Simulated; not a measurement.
Take Pd in the fcc (Cu type) structure (space group Fm-3m, No. 225; relaxed with 0.1 eV smearing) as the base.

```
Pd
1.0
    0.00000     1.97266     1.97266
    1.97266     0.00000     1.97266
    1.97266     1.97266     0.00000
Pd
1
Cartesian
  0.00000   0.00000   0.00000
```

Cartesian axes are those of the cell as printed.

The values are results of PBE (plane waves to 420 eV, PAW, scalar-relativistic without spin-orbit coupling), earlier PAW set, not measurements.

It is then changed as follows: tensile biaxial strain of 4.55 % in the plane normal to [001], as in epitaxy on a mismatched substrate; the out-of-plane cell vector and the atoms relax.

Question: What does the calculation give for the ratio −ε⊥/ε∥ and in-plane stress after the change?

Answer: The ratio −ε⊥/ε∥ comes out as 1.51; the mean in-plane stress (compression positive) amounts to -3.6 GPa.

Stability against distortions was not tested. All final runs are without spin polarisation. Pd lies near a magnetic instability that expansion can trigger; it was not tested.

The program is an electronic-structure code.
